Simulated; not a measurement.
Formation energies phosphides, arsenides and antimonides: r2SCAN+D4 from PBE+D3(BJ)

Each is the energy of the compound less that of its elements in their usual solids (graphite, black P, α-B, solid Br, I and Hg) or diatomic gases, per atom. Values in eV/atom. Rows that turn metallic or change their spin order or moment between the two levels are left out.

Plane-wave PAW calculations with the program, its default PAW set, cutoff 420 eV, 500 eV for r2SCAN. The structures are at rest with PBE+D3(BJ); other levels are single points on them. Neutral cells; Fermi-Dirac smearing of at most 0.10 eV in the solids, energies taken to zero width. The lattices are those relaxed with PBE+D3(BJ), so at other levels the solids can be strained, which adds to the spread. No zero-point or thermal terms. Spin-orbit coupling is left out. No search over spin orders was made beyond those shown. † marks rows with a model cell or a structure that isn't matched here to a measured phase.

| system | spin state with PBE | PBE+D3(BJ) | r2SCAN+D4 |
|---|---|---|---|
| 1. InSb (NiAs type) † | solids without spin | 0.04 | -0.02 |
| 2. GaSb (P6₃/mmc) † | solids without spin | 0.15 | 0.12 |
| 3. LiP4 (P2/m) † | solids without spin | -0.23 | ? |
| 4. GaSb (NiAs type) † | solids without spin | 0.04 | 0.08 |
| 5. GaAs (rock salt) † | solids without spin | -0.05 | -0.06 |
| 6. NiSb (NiAs type) | Ni: net moment 0.6 μB a cell | -0.32 | -0.28 |
| 7. NaP4 (Imm2) † | solids without spin | -0.15 | -0.17 |
| 8. BiP (Cmc2₁) † | solids without spin | 0.10 | 0.11 |

### Question
What does a linear fit of the r2SCAN+D4 value to the PBE+D3(BJ) value predict for the withheld row, and how well does it hold?

### Answer
With x = the PBE+D3(BJ) value and y = the r2SCAN+D4 value, the seven complete rows give Σx = -0.19, Σy = -0.22, Σx² = 0.1631, Σxy = 0.1495. The slope is b = (nΣxy − ΣxΣy)/(nΣx² − (Σx)²) = 0.909 and the intercept a = (Σy − bΣx)/n = -0.007 eV/atom. The fitted rows themselves scatter about the line by 0.03 eV/atom (root mean square; median size 0.03), most for row 4 (0.05). For row 3, x = -0.23 gives y = -0.007 + (0.909) × (-0.23) = -0.22 eV/atom. The run itself gives -0.22 eV/atom, so the line misses by 0.00 eV/atom.
